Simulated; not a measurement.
# Ladder of methods for the bulk modulus B0 of CsCl-type TiCo

Reference value: 154 GPa (measured, room temperature, no zero-point or thermal correction; as tabulated in Yamada et al. (2019), arXiv:1910.09660).

| level (code) | value (GPa) | cell (Å³/atom) |
|---|---|---|
| LDA | ___ | 12.21 |
| PBE | 179 | 13.12 |
| PBEsol | 196 | 12.62 |
| r²SCAN | 193 | 12.85 |
| HSE06 | ___ | 12.68 |
| PBE0 | 207 | 12.67 |

**Question.** Fill in the missing entries.

**Answer.** 
- LDA, value (GPa): 210
- HSE06, value (GPa): 204

Differences against the reference: LDA +36 %, PBE +16.2 %, PBEsol +27 %, r²SCAN +25 %, HSE06 +32 %, PBE0 +34 %.

Of these levels PBE (+16.2 %) comes nearest. Farthest off: LDA (+36 %), PBE0 (+34 %). All 6 levels lie above the reference.

The measured value isn't corrected to a static lattice, so vibrations enter the comparison. A static lattice is as a rule stiffer than a warm one, by over a tenth in soft solids. The crystal itself was run without spin with LDA, PBE, PBEsol, r²SCAN, HSE06, PBE0. HSE06, PBE0: the run has no spin polarisation, so it can have missed a magnetic state. Each level is taken at its own relaxed cell. Cutoffs and k meshes differ between the levels. The program's density-functional and Hartree–Fock values are scalar-relativistic unless marked +SOC, with PAW data made under PBE.

Differences are worked out from the printed values.
